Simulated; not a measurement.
Subject: the energy of configuration A over configuration B. The value is E(A) − E(B).

Cell A: a stack of composition Al48Mo9S18O72 built on Al2O3 (corundum, R-3c) (0001), with 115 atoms on that crystal's sites, 147 atoms, hexagonal cell of 9.56 Å (79.1 Å²), symmetry P3 within 0.02 Å, 17.0 Å thick under 17 Å of vacuum, in-plane vectors held at the crystal's, which may strain the added film; planes from bottom to top: Al4O12 | Al8 | O12 | Al8 | O12 | Al4 × 2 | O12 | Al8 | O12 | Al12O12 | S9 | Mo9 | S9, its two faces unlike (dipole correction applied); spin state with PBE: run without spin, k-point mesh 3×3×1.
```
CELL_PARAMETERS angstrom
      9.55798     0.00000     0.00000
     -4.77899     8.27745     0.00000
      0.00000     0.00000    34.24118
ATOMIC_POSITIONS crystal
  Al 0.00000 0.00000 0.56637
  Al 0.33336 0.16670 0.25790
  Al 0.16709 0.33409 0.55310
  Al 0.16669 0.33334 0.28674
  Al 0.33353 0.16683 0.35019
  Al 0.16657 0.33368 0.36316
  Al 0.00000 0.00000 0.29459
  Al 0.00000 0.00000 0.41117
  Al 0.16531 0.33588 0.47651
  Al 0.00000 0.00000 0.48722
  Al 0.33413 0.16675 0.42764
  Al 0.33688 0.16547 0.54602
  O  0.33841 0.99195 0.26101
  O  0.49748 0.16963 0.57921
  O  0.00805 0.34646 0.26101
  O  0.32708 0.32134 0.57875
  O  0.15351 0.16163 0.26096
  O  0.17940 0.00549 0.57813
  O  0.18063 0.16758 0.38803
  O  0.32232 0.33305 0.32420
  O  0.33281 0.01314 0.38828
  O  0.16700 0.48928 0.32424
  O  0.48676 0.31958 0.38838
  O  0.01067 0.17777 0.32423
  O  0.01181 0.33395 0.51497
  O  0.15254 0.99832 0.45131
  O  0.16107 0.16978 0.51709
  O  0.00168 0.15422 0.45131
  O  0.32009 0.48661 0.51507
  O  0.34435 0.34479 0.45211
  Al 0.00633 0.50431 0.58882
  Al 0.33333 0.66667 0.25779
  Al 0.16700 0.83291 0.55310
  Al 0.16664 0.83331 0.28674
  Al 0.33333 0.66667 0.35015
  Al 0.16711 0.83343 0.36316
  Al 0.99998 0.50001 0.29466
  Al 0.00021 0.50040 0.41266
  Al 0.17057 0.83469 0.47651
  Al 0.99844 0.50087 0.49053
  Al 0.33333 0.66667 0.42736
  Al 0.33333 0.66667 0.54423
  O  0.33837 0.49191 0.26096
  O  0.49428 0.67592 0.57813
  O  0.00812 0.84649 0.26096
  O  0.32408 0.81836 0.57813
  O  0.15354 0.66163 0.26096
  O  0.18164 0.50572 0.57813
  O  0.18028 0.66757 0.38821
  O  0.32228 0.83300 0.32424
  O  0.33243 0.51272 0.38821
  O  0.16710 0.98933 0.32423
  O  0.48728 0.81972 0.38821
  O  0.01073 0.67768 0.32420
  O  0.00871 0.83893 0.51709
  O  0.15246 0.50082 0.45141
  O  0.16652 0.67991 0.51507
  O  0.00044 0.65565 0.45211
  O  0.32215 0.98819 0.51497
  O  0.34837 0.84754 0.45141
  Al 0.49798 0.99367 0.58882
  Al 0.83330 0.16666 0.25790
  Al 0.66667 0.33333 0.55353
  Al 0.66667 0.33333 0.28689
  Al 0.83317 0.16670 0.35019
  Al 0.66667 0.33333 0.36341
  Al 0.50003 0.00002 0.29466
  Al 0.50018 0.99979 0.41266
  Al 0.66667 0.33333 0.47696
  Al 0.50243 0.00156 0.49053
  Al 0.83325 0.16739 0.42764
  Al 0.83453 0.17141 0.54602
  O  0.83837 0.99188 0.26096
  O  0.99451 0.17391 0.57813
  O  0.50819 0.34645 0.26105
  O  0.83037 0.32785 0.57921
  O  0.65355 0.16174 0.26105
  O  0.67866 0.00574 0.57875
  O  0.68042 0.16718 0.38838
  O  0.82223 0.33309 0.32434
  O  0.83242 0.01305 0.38803
  O  0.66691 0.48914 0.32434
  O  0.98686 0.31967 0.38828
  O  0.51086 0.17777 0.32434
  O  0.51017 0.33008 0.51573
  O  0.65521 0.99956 0.45211
  O  0.66992 0.18009 0.51573
  O  0.50160 0.15333 0.45169
  O  0.81991 0.48983 0.51573
  O  0.84667 0.34826 0.45169
  Al 0.49569 0.50202 0.58882
  Al 0.83334 0.66664 0.25790
  Al 0.66591 0.83300 0.55310
  Al 0.66666 0.83336 0.28674
  Al 0.83330 0.66647 0.35019
  Al 0.66632 0.83289 0.36316
  Al 0.49999 0.49997 0.29466
  Al 0.49960 0.49982 0.41266
  Al 0.66412 0.82943 0.47651
  Al 0.49913 0.49757 0.49053
  Al 0.83261 0.66587 0.42764
  Al 0.82859 0.66312 0.54602
  O  0.83826 0.49181 0.26105
  O  0.99426 0.67292 0.57875
  O  0.50809 0.84646 0.26096
  O  0.82609 0.82060 0.57813
  O  0.65354 0.66159 0.26101
  O  0.67215 0.50252 0.57921
  O  0.68033 0.66719 0.38828
  O  0.82223 0.83290 0.32423
  O  0.83282 0.51324 0.38838
  O  0.66695 0.98927 0.32420
  O  0.98695 0.81937 0.38803
  O  0.51072 0.67772 0.32424
  O  0.51339 0.83348 0.51507
  O  0.65174 0.49840 0.45169
  O  0.66605 0.67785 0.51497
  O  0.49918 0.65163 0.45141
  O  0.83022 0.99129 0.51709
  O  0.84578 0.84746 0.45131
  Mo 0.00000 0.00000 0.70722
  S  0.77814 0.88829 0.75289
  S  0.77868 0.89024 0.66164
  Mo 0.99922 0.66774 0.70753
  S  0.77782 0.55656 0.75315
  S  0.77919 0.55514 0.66213
  Mo 0.99885 0.33143 0.70697
  S  0.77874 0.22218 0.75315
  S  0.77595 0.22081 0.66213
  Mo 0.66852 0.00078 0.70753
  S  0.44212 0.88536 0.75143
  S  0.45014 0.89716 0.66120
  Mo 0.66857 0.66742 0.70697
  S  0.44324 0.55788 0.75143
  S  0.44702 0.54986 0.66120
  Mo 0.66667 0.33333 0.70791
  S  0.44344 0.22126 0.75315
  S  0.44486 0.22405 0.66213
  Mo 0.33258 0.00115 0.70697
  S  0.11171 0.88985 0.75289
  S  0.10976 0.88845 0.66164
  Mo 0.33333 0.66667 0.70464
  S  0.11464 0.55676 0.75143
  S  0.10284 0.55298 0.66120
  Mo 0.33226 0.33148 0.70753
  S  0.11015 0.22186 0.75289
  S  0.11155 0.22132 0.66164
```

Cell B: a stack of composition Al48Mo9S18O72 built on Al2O3 (corundum, R-3c) (0001), with 115 atoms on that crystal's sites, 147 atoms, hexagonal cell of 9.56 Å (79.1 Å²), symmetry P3 within 0.02 Å, 16.9 Å thick under 17 Å of vacuum, in-plane vectors held at the crystal's, which may strain the added film; planes from bottom to top: Al4O12 | Al8 | O12 | Al8 | O12 | Al4 × 2 | O12 | Al8 | O12 | Al12O12 | S9 | Mo9 | S9, its two faces unlike (dipole correction applied); spin state with PBE: run without spin, k-point mesh 3×3×1.
```xyz
147
Lattice="9.5580 0.0000 0.0000 -4.7790 8.2775 0.0000 0.0000 0.0000 34.2412" Properties=species:S:1:pos:R:3 pbc="T T T"
Al     0.0000     0.0000    19.3787
Al     2.3896     1.3800     8.8331
Al    -0.0221     2.7911    18.9629
Al     0.0002     2.7591     9.8210
Al     2.3910     1.3800    11.9924
Al    -0.0014     2.7629    12.4373
Al     0.0000     0.0000    10.0891
Al     0.0000     0.0000    14.0794
Al    -0.0270     2.7769    16.3298
Al     0.0000     0.0000    16.6778
Al     2.3928     1.3825    14.6435
Al     2.4048     1.3771    18.6760
O      3.2732    -0.0665     8.9403
O      3.8923     1.4647    19.8022
O     -1.5790     2.8679     8.9403
O      1.5731     2.6658    19.8163
O      0.6950     1.3382     8.9376
O      1.6858     0.0401    19.7921
O      0.9257     1.3875    13.2887
O      1.4889     2.7567    11.1038
O      3.1168     0.1072    13.2958
O     -0.7418     4.0506    11.1048
O      3.1237     2.6462    13.3005
O     -0.7471     1.4713    11.1036
O     -1.4867     2.7633    17.6359
O      1.4668    -0.0133    15.4541
O      0.7235     1.4066    17.7024
O     -0.7219     1.2769    15.4541
O      0.7193     4.0306    17.6571
O      1.6383     2.8575    15.4861
Al    -2.4469     4.1213    20.1631
Al     0.0000     5.5183     8.8335
Al    -2.3508     6.9011    18.9629
Al    -2.3896     6.8977     9.8210
Al     0.0000     5.5183    11.9942
Al    -2.3855     6.8972    12.4373
Al    -2.3897     4.1391    10.0924
Al    -2.3875     4.1395    14.1323
Al    -2.3606     6.9124    16.3298
Al    -2.3960     4.1537    16.7989
Al     0.0000     5.5183    14.6402
Al     0.0000     5.5183    18.6846
O      0.8833     4.0717     8.9389
O      1.5227     5.5154    19.8273
O     -3.9675     7.0065     8.9376
O     -0.7588     6.8384    19.8273
O     -1.6944     5.4766     8.9389
O     -0.7638     4.2011    19.8273
O     -1.4664     5.5251    13.2972
O     -0.9002     6.8946    11.1048
O      0.7273     4.2450    13.2972
O     -3.1313     8.1888    11.1036
O      0.7391     6.7848    13.2972
O     -3.1360     5.6096    11.1038
O     -3.9225     6.9476    17.7024
O     -0.9347     4.1464    15.4657
O     -1.6480     5.6393    17.6571
O     -3.1235     5.4299    15.4861
O     -1.6426     8.1833    17.6359
O     -0.7208     7.0137    15.4657
Al     4.7926     0.0585    20.1631
Al     7.1681     1.3795     8.8331
Al     4.7790     2.7592    18.8969
Al     4.7790     2.7592     9.8260
Al     7.1674     1.3807    11.9924
Al     4.7790     2.7592    12.4459
Al     4.7794     0.0000    10.0924
Al     4.7786    -0.0021    14.1323
Al     4.7790     2.7592    16.3049
Al     4.7952    -0.0018    16.7989
Al     7.1643     1.3810    14.6435
Al     7.1630     1.3941    18.6760
O      8.0515    -0.0672     8.9376
O      8.6803     1.4399    19.7921
O      3.2014     2.8675     8.9416
O      6.3434     2.6385    19.8022
O      5.4739     1.3388     8.9416
O      6.4627     0.0295    19.8163
O      5.7045     1.3821    13.3005
O      6.2668     2.7576    11.1085
O      7.8936     0.1079    13.2887
O      4.0364     4.0484    11.1085
O      7.9067     2.6456    13.2958
O      4.0337     1.4715    11.1085
O      3.2915     2.7445    17.6413
O      6.2641    -0.0099    15.4861
O      5.5355     1.4783    17.6413
O      4.0584     1.2667    15.4600
O      5.5100     4.0547    17.6413
O      6.4318     2.8813    15.4600
Al     2.4333     4.0977    20.1631
Al     4.7793     5.5180     8.8331
Al     2.3729     6.8628    18.9629
Al     2.3894     6.8981     9.8210
Al     4.7786     5.5168    11.9924
Al     2.3869     6.8948    12.4373
Al     2.3893     4.1384    10.0924
Al     2.3879     4.1401    14.1323
Al     2.3876     6.8656    16.3298
Al     2.3798     4.1256    16.7989
Al     4.7799     5.5139    14.6435
Al     4.7692     5.5063    18.6760
O      5.6616     4.0712     8.9416
O      6.3011     5.5822    19.8163
O      0.8111     7.0066     8.9389
O      3.9708     6.7974    19.7921
O      3.0849     5.4760     8.9403
O      4.1013     4.1743    19.8022
O      3.3135     5.5246    13.2958
O      3.8784     6.8948    11.1036
O      5.5088     4.2492    13.3005
O      1.6471     8.1885    11.1038
O      5.5178     6.7821    13.2887
O      1.6420     5.6098    11.1048
O      0.9288     6.8850    17.6571
O      3.8468     4.1295    15.4600
O      3.1293     5.6083    17.6359
O      1.6555     5.3948    15.4657
O      3.1991     8.2007    17.7024
O      4.0341     7.0138    15.4541
Mo     0.0000     0.0000    24.2097
S      1.5944     0.9117    25.7736
S      1.5818     0.9235    22.6461
Mo    -1.5796     2.7516    24.2003
S     -0.0046     3.6702    25.7798
S      0.0155     3.6816    22.6662
Mo    -3.1892     5.5336    24.2197
S     -1.5982     6.4464    25.7798
S     -1.5983     6.4232    22.6662
Mo     3.1728    -0.0078    24.2003
S      4.7736     0.9489    25.7238
S      4.7944     0.8524    22.6344
Mo     1.5814     2.7487    24.2197
S      3.2140     3.6689    25.7238
S      3.1200     3.6991    22.6344
Mo     0.0000     5.5183    24.2306
S      1.6028     6.4384    25.7798
S      1.5828     6.4501    22.6662
Mo     6.3869    -0.0048    24.2197
S      7.9712     0.9250    25.7736
S      7.9673     0.9082    22.6461
Mo     4.7790     2.7592    24.1224
S      6.3494     3.6596    25.7238
S      6.4225     3.7259    22.6344
Mo     3.1858     5.5337    24.2003
S      4.7713     6.4408    25.7736
S      4.7878     6.4458    22.6461
```

All numbers come from an electronic-structure code, plane waves with PAW, its PAW set soft_1, cutoff 420 eV, 500 eV for r2SCAN. The structures are at rest with PBE+D3(BJ), within the held lattices; other levels are single points on them. HSE06 runs on coarser k-point meshes, mended by the PBE difference between the two meshes. Neutral cells; Fermi-Dirac smearing of at most 0.05 eV in the solids, energies taken to zero width. The lattices are those relaxed with PBE+D3(BJ) or held as stated, so at other levels the solids can be strained, which adds to the spread. Larger cells are relaxed from a start prepared with the learned potential CHGNet, on a coarser mesh till forces fall under 0.03 eV/Å, which some starts already meet. A dispersion term (D3(BJ), or D4 for r2SCAN) was computed beside these levels and is taken off wherever the name lacks it. Space groups of crystals are read within 0.01 Å. Static lattices, no vibrational contributions. The structures are the rest points that the relaxations reached, not proven lowest. The d electrons get no Hubbard U. Values are for these cell sizes. Cell A has symmetry P3 within 0.02 Å and got no random move, so less symmetric positions, which may lie lower, weren't tried. Cell B has symmetry P3 within 0.02 Å and got no random move, so less symmetric positions, which may lie lower, weren't tried.

**Question.** Predict the value from r2SCAN.

**Answer.** 0.01 eV for A less B, too close to call.

**Question.** List the value at the remaining levels and say how far they part.

**Answer.** 
| Level | value (eV) | less r2SCAN |
|---|---|---|
| PBE | 0.00 | -0.01 |
| PBE+D3(BJ) | 0.01 | 0.00 |
| r2SCAN+D4 | 0.02 | 0.01 |
| HSE06 | 0.01 | 0.00 |

The levels shown span only 0.02 eV, too little to tell them apart.
